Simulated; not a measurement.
A self-consistent single point of Cs₂RbAlBr₆ (Fm-3m, 10 atoms in the cell) with the unnamed code.

Computed with HSE06, default PAW files made with PBE (plane waves; the unnamed code).

```
CELL_PARAMETERS angstrom
      0.00000     5.88091     5.88091
      5.88091     0.00000     5.88091
      5.88091     5.88091     0.00000
ATOMIC_POSITIONS crystal
  Cs 0.75000 0.75000 0.75000
  Cs 0.25000 0.25000 0.25000
  Rb 0.50000 0.50000 0.50000
  Al 0.00000 0.00000 0.00000
  Br 0.78243 0.21757 0.21757
  Br 0.21757 0.78243 0.78243
  Br 0.21757 0.78243 0.21757
  Br 0.78243 0.21757 0.78243
  Br 0.21757 0.21757 0.78243
  Br 0.78243 0.78243 0.21757
```

Reference input (self-consistent single point, DFT, HSE06, plane waves, default PAW files made with PBE): basis.ecutwfc = 420 eV; kpoints.mp_grid.grid = 2 2 2; hamiltonian.xc = hse06; hamiltonian.pseudopotentials = {kind: paw} (the program's default PAW files); scf.occupations.method = fixed. This run's input differs from it in these lines:

Unnamed-code input:
```diff
@@ -17,3 +17,3 @@
 basis:
-  ecutwfc: 420.0 eV
+  ecutwfc: 485.0 eV
 kpoints:
```

Output (repeated stretches shortened):

```
   [... inner SCF lines left out ...]
SCF 1 stopped early in 3 iterations: F = -31860.706959 eV  dr2 = 4.05e-4
Functional: x = pbe(κ = 0.804, μ = 0.2195149727645171) + 0.25 (exact − pbe) at short range (hse, ω = 0.20786987370883472 Å⁻¹), c = pbe(β = 0.06672455060314922); HSE06 as pw.x's `hse` composes it (authors' and Libxc's form: `xc: wpbeh`)
Exchange kernel: α = 0.2500, screened, ω = 0.2079 Å⁻¹, Wigner–Seitz truncation, v(0) = 1031.8434 eV·Å³, q-mesh 2×2×2, nearest image of the exchange supercell L = 16.63 Å, pair-density grid 32×32×32, without the augmentation charges, whose exchange [...]
SCF 2 stopped early in 7 iterations: F = -31885.387241 eV  dr2 = 6.08e-7
hybrid outer 1: dexx = +1.440e-2 eV, tail = 3.98e-5 eV
Exchange kernel: α = 0.2500, screened, ω = 0.2079 Å⁻¹, Wigner–Seitz truncation, v(0) = 1031.8434 eV·Å³, q-mesh 2×2×2, nearest image of the exchange supercell L = 16.63 Å, pair-density grid 32×32×32, without the augmentation charges, whose exchange [...]
SCF 3 converged in 4 iterations: F = -31885.388725 eV  dr2 = 1.89e-9
hybrid outer 2: dexx = +6.424e-7 eV, tail = 1.78e-8 eV, Δε = 6.27e-4 eV (about 1.14e-5 eV left of the loop's levels), ΔF = 9.36e-4 eV/Å (tail 3.78e-4)
hybrid SCF converged: 2 outer / 11 inner (+3 warm-up), last move |dexx| = 6.42e-7 eV, tail = 1.78e-8 eV
Stability not checked (fock_operator)
Free energy (F): -31885.388726 eV
Frozen-core exchange: fock
Internal energy: -31885.388726 eV  (E = F + TS)
E sigma→0 (E₀):  -31885.388726 eV
Fermi energy:    0.726936 eV
--- Forces (eV/Å), atoms counted from 1 ---
  atom   1  Cs     0.00000000     0.00000000     0.00000000
  atom   2  Cs    -0.00000000     0.00000000     0.00000000
  atom   3  Rb    -0.00000000     0.00000000    -0.00000000
  atom   4  Al     0.00000000    -0.00000000     0.00000000
   [... lines left out ...]
  atom  10  Br     0.00000000     0.00000000     0.30103500
--- Stress (GPa, compression-positive) ---
       -1.079412       0.000000      -0.000000
       -0.000000      -1.079412       0.000000
       -0.000000      -0.000000      -1.079412
  P = ⅓ Tr σ = -1.0794 GPa (-10.794 kbar)
  The stress holds the Pulay correction. Without it, at fixed plane waves, as pw.x and ABINIT print it: P = -1.0959 GPa
```

The run converged, with 14 iterations in all over 3 SCF loops. Against the reference run the free energy drops by 1.5 meV/atom, the pressure stays at -1.08 GPa, the largest force stays at 0.301 eV/Å and the gap on the mesh stays at 4.250 eV.

The starting cell comes from a database of computed structures (which also holds hypothetical and non-ambient phases and stackings), without a prior relaxation at this level. Its lattice was rescaled by a random factor within 2.5 % of one. The unnamed code's pressure includes its estimate of the finite-basis (Pulay) stress.

Cost on one core of a shared machine: roughly 90 s.
